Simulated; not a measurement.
# How far PBE and r2SCAN part for Mg2Si, biaxial strain −4.44 %, plane normal [110], relaxed out of plane

Start from Mg₂Si (space group Fm-3m, No. 225; a = 6.364 Å). Axes: x, y, z lie along the cube axes.

(Cell as relaxed with PBE.)

Levels (PAW, earlier PAW set): PBE (420 eV, scalar-relativistic without spin-orbit coupling); r2SCAN (500 eV, no spin-orbit coupling).

Each level relaxes its own structure.

```tsv
base	PBE	r2SCAN
volume per atom	21.48 Å³	21.23 Å³
lattice parameter a	12.027 bohr	11.980 bohr
band gap	0.22 eV	0.45 eV
```

It is then changed as follows: biaxial strain −4.44 %, plane normal [110], relaxed out of plane (Cartesian); in-plane vectors clamped, the third vector and the atoms free.

| quantity | PBE | r2SCAN |
|---|---|---|
| shortest interatomic distance | 5.003 bohr | [?] |
| pressure (mean of the normal stresses, compression positive) | 4.4 GPa | [?] |
| energy relative to the base (free energy F) | +37 meV/atom | [?] |

Task: Given the PBE results, estimate those of r2SCAN.

Result: 
- shortest interatomic distance, r2SCAN: 4.980 bohr
- pressure (mean of the normal stresses, compression positive), r2SCAN: 4.9 GPa
- energy relative to the base (free energy F), r2SCAN: +41 meV/atom

PBE's shortest interatomic distance lies 0.023 bohr above r2SCAN's (0.5 %); PBE's pressure lies 0.5 GPa below r2SCAN's; PBE's energy relative to the base lies 4.1 meV/atom below r2SCAN's. Neither level is exact; r2SCAN is the comparison here, not a measurement.

The mesh was chosen for an insulator and is coarse for the gapless case. No phonon test of stability was made. All final runs are without spin polarisation. The zero or small gap of Mg2Si and Mg2Si under biaxial strain −4.44 %, plane normal [110], relaxed out of plane can change with the level of theory.
